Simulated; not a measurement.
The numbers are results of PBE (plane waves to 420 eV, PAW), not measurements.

Plane-averaged electrostatic potential energy along the normal, in eV from the highest filled level, for the (111) surface of silicon, CH3 on every dangling bond (bottom of the slab: built like the top, H on every dangling bond, free):

(z (Å), V (eV)): (3.61, 4.76); (3.89, 4.76); (4.17, 4.76); (4.44, 4.76); (4.72, 4.76); (5.00, 4.76); (5.28, 4.76); (5.56, 4.76); (5.83, 4.75); (6.11, 4.75); (6.39, 4.74); (6.67, 4.71); (6.94, 4.65); (7.22, 4.50); (7.50, 4.16); (7.78, 3.12); (8.06, 2.21); (8.33, 2.58); (8.61, 1.63); (8.89, -1.40); (9.17, -5.57); (9.44, -8.82); (9.72, -10.98); (10.00, -11.30); (10.28, -9.50); (10.56, -6.62); (10.83, -2.64); (11.11, 0.77); (11.39, 2.09); (11.67, 1.71); (11.94, -0.54); (12.22, -4.50); (12.50, -7.98); (12.78, -10.25); (13.06, -11.20); (13.33, -10.04); (13.61, -7.66); (13.89, -4.05); (14.17, -0.17); (14.44, 1.86); (14.72, 2.08); (15.00, 0.59); (15.28, -2.97); (15.56, -6.84); (15.83, -9.51); (16.11, -11.11); (16.39, -10.70); (16.67, -8.66); (16.94, -5.52); (17.22, -1.48); (17.50, 1.36); (17.78, 2.18); (18.06, 1.34); (18.33, -1.53); (18.61, -5.52); (18.89, -8.58); (19.17, -10.55); (19.44, -10.95); (19.72, -9.45); (20.00, -6.92); (20.28, -3.12); (20.56, 0.45); (20.83, 1.89); (21.11, 1.14); (21.39, -1.88); (21.67, -4.57); (21.94, -6.45); (22.22, -3.28); (22.50, 1.40); (22.78, 2.90); (23.06, 3.49); (23.33, 3.72); (23.61, 3.81); (23.89, 3.85); (24.17, 3.87); (24.44, 3.87); (24.72, 3.87); (25.00, 3.88); (25.28, 3.88); (25.56, 3.88); (25.83, 3.88); (26.11, 3.88); (26.39, 3.88)

Slab: 13 atoms, 14.0 Å thick at the start with caps and adatoms (thin: gaps and levels are the slab's own); k 9x9x1, smearing 0.025 eV, dipole-corrected; 2 atoms held, the rest relaxed; start symmetry kept, larger cells not searched; no spin, no spin-orbit, no U. It is one candidate, not shown to be the stable structure of the face.

### Question
The surface cell has an area of 12.96 Å². What dipole along the normal does the step between the two vacuum levels imply?

### Answer
the top vacuum level lies 0.88 eV below the bottom one; p = −ε₀ A ΔV (ε₀ = 0.005526 e/(V·Å)) gives 0.06 e·Å a cell.
